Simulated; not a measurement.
Consider WSe2 in the 2H-MoS2 type structure (space group P6_3/mmc, No. 194; a = 3.230 Å, c = 12.411 Å as relaxed with PBEsol-D3(BJ), which makes the cell too small; layered, stacked along the Cartesian z axis).

One thing is altered: the layers are restacked (two layers a cell, second turned by 180° and shifted by a/√3 one way, start P6_3/mmc; a/√3 is a third of the long diagonal of a hexagonal layer's cell, and shifts in brackets are in units of the in-plane vectors) and relaxed. This puts the Se atoms of neighbouring layers directly atop each other, an unfavourable stacking that symmetry holds in place against sliding; c grows to 13.616 Å.

Levels (PAW, earlier PAW set): PBEsol-D3(BJ) (420 eV, without spin-orbit coupling); r2SCAN (500 eV, no spin-orbit coupling); HSE06 (420 eV, no spin-orbit coupling); PBEsol+SOC (420 eV, with spin-orbit coupling).

One geometry, relaxed with PBEsol-D3(BJ), under each level:

```json
[
 {"level": "PBEsol-D3(BJ)", "band gap": "1.11 eV"},
 {"level": "r2SCAN", "band gap": "1.26 eV"},
 {"level": "HSE06", "band gap": "1.64 eV"},
 {"level": "PBEsol+SOC", "band gap": "0.99 eV"}
]
```

Single points use the geometry relaxed with PBEsol-D3(BJ). HSE06 was sampled on its mesh, a few special points and the semilocal edge points, so its gap is an upper bound. The spin-orbit shifts are approximate. Spin-orbit coupling, missing from the scalar runs, can matter with W. No phonon test of stability was made.
